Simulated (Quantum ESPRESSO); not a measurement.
A self-consistent single point of FeGe2 (I4, 6 atoms in the cell) with Quantum ESPRESSO.

Computed with LDA (PZ), PSlibrary ultrasoft (LDA) pseudopotentials (plane waves; Quantum ESPRESSO).

```xyz
6
Lattice="2.9448 -2.9448 2.4391 2.9448 2.9448 2.4391 -2.9448 -2.9448 2.4391" Properties=species:S:1:pos:R:3 pbc="T T T"
Fe     0.0000     0.0000     3.7087
Fe     0.0000     0.0000     1.2196
Ge    -0.9122     3.8570     0.0000
Ge    -2.0325    -0.9122     2.4391
Ge    -0.9122     2.0325     2.4391
Ge    -2.0325     0.9122     0.0000
```
Moments meant for the start (each program seeds them in its own way; μB, in the order of the atoms Fe Fe Ge Ge Ge Ge): 4.0 4.0 0.0 0.0 0.0 0.0.

Reference input (self-consistent single point, DFT, LDA (PZ), plane waves, PSlibrary ultrasoft (LDA) pseudopotentials): ecutwfc = 55 Ry; ecutrho = 330 Ry; occupations = smearing; smearing = gauss; degauss = 0.0073499 Ry; nspin = 2; potentials = {Fe: Fe.pz-n-rrkjus_psl.1.0.0.UPF, Ge: Ge.pz-n-rrkjus_psl.1.0.0.UPF}; K_POINTS = automatic 4 4 4 0 0 0; conv_thr = 1e-09 Ry; mixing_beta = 0.4. This run's input differs from it in these lines:

```diff
@@ -18,3 +18,3 @@
     smearing = 'gauss'
-    degauss = 0.0073499
+    degauss = 0.0036749
     nspin = 2
@@ -37,3 +37,3 @@
 K_POINTS automatic
-4 4 4  0 0 0
+5 5 5  0 0 0
```

The program printed (abridged):

```
     Self-consistent Calculation

     iteration #  1     ecut=    55.00 Ry     beta= 0.40

     total energy              =    -169.24811035 Ry
     estimated scf accuracy    <       0.39292930 Ry

     total magnetization       =     3.16 Bohr mag/cell
     absolute magnetization    =     4.01 Bohr mag/cell

     iteration #  2     ecut=    55.00 Ry     beta= 0.40

     total energy              =    -169.23267061 Ry
     estimated scf accuracy    <       2.00830374 Ry

     total magnetization       =     3.88 Bohr mag/cell
     absolute magnetization    =     4.64 Bohr mag/cell

     iteration #  3     ecut=    55.00 Ry     beta= 0.40

   [... lines left out ...]
     estimated scf accuracy    <          1.1E-09 Ry

     total magnetization       =     2.08 Bohr mag/cell
     absolute magnetization    =     2.59 Bohr mag/cell

     iteration # 30     ecut=    55.00 Ry     beta= 0.40

     Magnetic moment per site  (integrated on atomic sphere of radius R)
     atom   1 (R=0.167)  charge=  6.3978  magn=  1.1385
     atom   2 (R=0.167)  charge=  6.3968  magn=  1.1360
     atom   3 (R=0.176)  charge=  2.0354  magn= -0.0344
     atom   4 (R=0.176)  charge=  2.0354  magn= -0.0344
     atom   5 (R=0.176)  charge=  2.0354  magn= -0.0344
     atom   6 (R=0.176)  charge=  2.0354  magn= -0.0344
     End of self-consistent calculation

     the Fermi energy is    10.6824 ev

!    total energy              =    -169.43805440 Ry
     estimated scf accuracy    <          8.1E-11 Ry
     smearing contrib. (-TS)   =      -0.00014713 Ry
     internal energy E=F+TS    =    -169.43790727 Ry

     total magnetization       =     2.08 Bohr mag/cell
     absolute magnetization    =     2.59 Bohr mag/cell

     convergence has been achieved in  30 iterations

     Forces acting on atoms (cartesian axes, Ry/au):

     atom    1 type  1   force =     0.00000000    0.00000000   -0.01668658
     atom    2 type  1   force =     0.00000000   -0.00000000    0.01060908
     atom    3 type  2   force =    -0.01090588    0.00555252    0.00151938
     atom    4 type  2   force =     0.01090588   -0.00555252    0.00151938
   [... lines left out ...]

     Total force =     0.031612     Total SCF correction =     0.000003

          total   stress  (Ry/bohr**3)                   (kbar)     P=      -73.52
  -0.00055968   0.00000000  -0.00000000          -82.33        0.00       -0.00
   0.00000000  -0.00055968   0.00000000            0.00      -82.33        0.00
  -0.00000000   0.00000000  -0.00038001           -0.00        0.00      -55.90

   JOB DONE.
```

The run converged in 30 iterations. Against the reference run the free energy goes down by 2.8 meV/atom, the pressure goes from -6.73 to -7.35 GPa, the largest force goes from 0.443 to 0.429 eV/Å and the size of the net moment moves little (0.38 to 0.35 μB/atom). The largest force component on the Ge atoms, however, goes from 0.137 to 0.280 eV/Å, so the forces are not yet converged with k-mesh and smearing.

The starting cell comes from a database of computed structures (which also holds hypothetical and non-ambient phases and stackings), without a prior relaxation at this level. Its lattice was rescaled by up to half a per cent. One atom was moved a little off its site on purpose. The two Fe moments are parallel (ferromagnetic order), as in the typed start, whereas real FeGe2 is an antiferromagnet at low temperature; antiparallel orders were not compared here. With a pressure of about -7 GPa the cell is away from its equilibrium volume at this level.

Cost on one core of a shared machine: roughly 3 min.
